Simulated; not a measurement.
LaCl₃ (P6₃/m, No. 176; cell taken from a computed entry), treated with r²SCAN0 (PAW).

Run with plane-wave cutoff 520 eV, 6×6×6 k mesh, Fermi–Dirac smearing 0.01 eV, scalar-relativistic PAW data made under PBE.

Cell (relaxed with PBEsol):

Space group P6₃/m (No. 176); a = b = 7.436 Å, c = 4.316 Å, α = β = 90.00°, γ = 120.00°

```
atom  site  symmetry       x       y       z
----  ----  --------  ------  ------  ------
La      2c      -6..  0.3333  0.6667  0.2500
Cl      6h       m..  0.3888  0.3028  0.2500
```

Problem. Predict the band gap and smallest direct gap on the k points sampled.

Solution. 
- band gap = 6.85 eV (on the SCF k mesh)
- smallest direct gap on the k points sampled = 6.87 eV

Note: cell and atoms aren't relaxed at this level (largest force component 0.14 eV/Å, pressure 2.2 GPa).

Spin–orbit coupling is not included.

Static lattice: no zero-point or thermal effects.

The result took very roughly 50 core-minutes.
